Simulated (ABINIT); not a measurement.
**Several settings converged on NbTc (Cmm2, 2 atoms in the cell)**

```xyz
2
Lattice="1.6013 -2.3099 0.0000 1.6013 2.3099 0.0000 0.0000 0.0000 4.4365" Properties=species:S:1:pos:R:3 pbc="T T T"
Nb     0.0000     0.0000     0.0500
Tc     1.6013     0.0000     2.2183
```

Base method: LDA (PW92), norm-conserving pseudopotentials (PseudoDojo nc-sr-04 LDA standard) (plane waves; ABINIT).

Base settings: pseudos = [Nb.upf, Tc.upf]; ecut = 44 Ha; occopt = 7; tsmear = 0.00367493 Ha; ngkpt = 6 6 4; nshiftk = 1; shiftk = 0 0 0; potentials = PseudoDojo nc-sr-04 LDA standard; nband = 19; kptopt = 1.

The count of work is k-points × plane waves × bands × iterations; it is no time. 

**Shifted k-point meshes**

In this ladder: shiftk = 0.5 0.5 0.5.

Only quantities that move along the ladder and can be compared are tabulated.

| ngkpt | free energy less the last step's (meV/atom) | pressure (GPa) | largest difference of a force vector from the last step's (eV/Å) | count of work / last |
|---|---|---|---|---|
| 2 2 2 | 651.63 | -3.58 | 0.306 | 0.032 |
| 4 4 2 | 0.06 | -14.19 | 0.037 | 0.067 |
| 5 5 3 | 7.01 | -14.02 | 0.016 | 0.23 |
| 10 10 6 | 0.00 | -14.56 | 0.000 | 1.0 |

Coarsest ngkpt that holds the forces within 0.02 eV/Å: not settled: the last two steps still differ by 0.016 eV/Å, over half the tolerance, so the ladder does not show it.

Coarsest ngkpt that holds the pressure within 1 GPa: not settled: the last two steps still differ by 0.53 GPa, over half the tolerance, so the ladder does not show it.

Coarsest ngkpt that holds the free energy within 5 meV/atom: not settled: the last two steps still differ by 7.0 meV/atom, over half the tolerance, so the ladder does not show it.

**The k-point mesh at a smearing width of 0.05 eV**

In this ladder: tsmear = 0.00183747 Ha.

The second cell is the first with its lattice scaled by 0.98.

Only quantities that move along the ladder and can be compared are tabulated.

```csv
ngkpt,free energy less the last step's (meV/atom),energy of the compressed cell less the first (meV/atom),pressure (GPa),largest difference of a force vector from the last step's (eV/Å),count of work / last
4 4 3,13.97,-49.43,-14.81,0.013,0.10
6 6 4,-3.98,-47.20,-14.29,0.014,0.27
8 8 5,-7.96,-51.40,-15.01,0.021,0.50
11 11 7,0.00,-49.29,-14.79,0.000,1.0
```

Coarsest ngkpt that holds the pressure within 0.2 GPa: not settled: the last two steps still differ by 0.22 GPa, over half the tolerance, so the ladder does not show it.

Coarsest ngkpt that holds the energy of the compressed cell less the first within 1 meV/atom: not settled: the last two steps still differ by 2.1 meV/atom, over half the tolerance, so the ladder does not show it.

Coarsest ngkpt that holds the free energy within 5 meV/atom: not settled: the last two steps still differ by 8.0 meV/atom, over half the tolerance, so the ladder does not show it.

On the base run: the starting cell comes from a database of computed structures (which also holds hypothetical and non-ambient phases and stackings), without a prior relaxation at this level. Its lattice was rescaled by up to half a per cent. One atom was moved a little off its site on purpose. Spin polarisation is off. In the base run, with a pressure of about -14 GPa the cell is away from its equilibrium volume at this level. Without a gap this mesh is coarse (it stands for a supercell whose shortest vector is 17 Å).
